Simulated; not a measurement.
ZnSnP2 (model structure, started from the chalcopyrite type, I-42d, No. 122, 8 atoms in the cell) was calculated with r²SCAN (PAW).

Numerical settings: plane-wave cutoff 560 eV, 8×8×8 k mesh, Fermi–Dirac smearing 0.01 eV, scalar-relativistic PAW data made under PBE.

Cell (relaxed at this level):

```xyz
8
Lattice="-2.8255 2.8255 5.6637 2.8255 -2.8255 5.6637 2.8255 2.8255 -5.6637" Properties=species:S:1:pos:R:3 pbc="T T T"
Zn     0.0000     2.8255     2.8318
Zn     0.0000     0.0000     0.0000
Sn     2.8255     0.0000     2.8318
Sn     0.0000     0.0000     5.6637
P      1.4127     1.2901    -1.4159
P      1.4127     1.5354     4.2477
P      4.3609     1.4127     1.4159
P     -1.5354     1.4127     7.0796
```

Question: Predict the band gap.

Answer: 
* **band gap**: 1.24 eV

Note: the relaxation could raise the start's symmetry but not lower it, so the cell can be a saddle point.

Spin–orbit coupling is not included.

Computed values are for the static lattice.

Cost on a shared machine: about 2.2 core-minutes (a rough figure).

A model structure was made by putting elements into a prototype or built by hand; it is no filed structure, need not be a known phase, and can be a saddle point held by its symmetry.

The program is a first-principles code.
